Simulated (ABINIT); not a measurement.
Troubleshooting ABINIT: a failed run on CuRhO2 (R-3m, 4 atoms in the cell). The aim is a self-consistent single point with DFT, PBEsol, plane waves, PAW (JTH v2.0 PBE PAW, files made for PBE).

Cell that was meant: a = 5.9908 Å, b = 5.9908 Å, c = 5.9908 Å, α = 29.74°, β = 29.74°, γ = 29.74°.

Part of the input:

```
ntypat 3
znucl 45 29 8
typat 1 2 3 3
xcart
         0.5000000000    0.5000000000    0.5000000000
         0.0000000000    0.0000000000    0.0000000000
         0.1110000000    0.1110000000    0.1110000000
         0.8890000000    0.8890000000    0.8890000000
```

The program printed (abridged):

```
        | Radius of the compensation sphere around atom   3 is:   1.20231
        | This leads to a (voluminal) overlap ratio of 97.4517 %
    THIS IS DANGEROUS, as PAW formalism assumes non-overlapping compensation densities.
...

--- !ERROR
src_file: m_paw_tools.F90
src_line: 248
mpi_rank: 0
message: |
    Action: 1- decrease cutoff radius of PAW dataset
        OR  2- ajust "pawovlp" input variable to allow overlap (risky)
...

 abinit_abort: decision taken to exit. Check above messages for more info
Abort(13) on node 0 (rank 0 in comm 0): application called MPI_Abort(MPI_COMM_WORLD, 13) - process 0

--- !ERROR
src_file: m_paw_tools.F90
src_line: 233
mpi_rank: 0
message: |
    PAW SPHERES ARE OVERLAPPING!
       There are     6 pairs of overlapping atoms.
       The maximum overlap percentage is obtained for the atoms   1 and   3.
        | Distance between atoms   1 and   3 is  :   0.67377
        | PAW radius of the sphere around atom   1 is:   2.21251
        | PAW radius of the sphere around atom   3 is:   1.41465
        | This leads to a (voluminal) overlap ratio of 98.0858 %
    THIS IS DANGEROUS, as PAW formalism assumes non-overlapping PAW spheres.
...

--- !ERROR
src_file: m_paw_tools.F90
src_line: 233
mpi_rank: 0
message: |
    PAW COMPENSATION DENSITIES ARE OVERLAPPING !
       There are     6 pairs of overlapping atoms.
       The maximum overlap percentage is obtained for the atoms   1 and   3.
        | Distance between atoms   1 and   3 is  :   0.67377
        | Radius of the compensation sphere around atom   1 is:   2.00373
        | Radius of the compensation sphere around atom   3 is:   1.20231
        | This leads to a (voluminal) overlap ratio of 97.4517 %
    THIS IS DANGEROUS, as PAW formalism assumes non-overlapping compensation densities.
...

--- !ERROR
src_file: m_paw_tools.F90
src_line: 248
mpi_rank: 0
message: |
    Action: 1- decrease cutoff radius of PAW dataset
        OR  2- ajust "pawovlp" input variable to allow overlap (risky)
...
```

### Question
From the messages shown, name the fault and mend the input.

### Answer
The fault is this: reduced positions under xcart; here the program stops on it instead of giving results. To fix it, make label and numbers agree, by changing either. The program stopped before any SCF iteration.

An input that runs soundly differs in these lines (not the only fix; some lines may just follow from the change or write a value another way):
```diff
-xcart
+xred
```

With that input, the run converged in 26 iterations: free energy E − TS -9289.55 eV; top of the valence band (on the code's own zero) 7.45 eV; gap on the k-point mesh 0.67 eV; pressure -1.82 GPa; largest force (vector length) 1.264 eV/Å (DFT, PBEsol, plane waves, PAW (JTH v2.0 PBE PAW, files made for PBE)).

On the sound input: the starting cell comes from a database of published, mostly measured structures (it also holds non-ambient and calculated ones), without a prior relaxation at this level. The potentials were made for another functional than the one used. Forces in this geometry exceed 1 eV/Å.

These are the values that this program gave, and no reference: the one-centre exchange-correlation terms come from a truncated expansion.
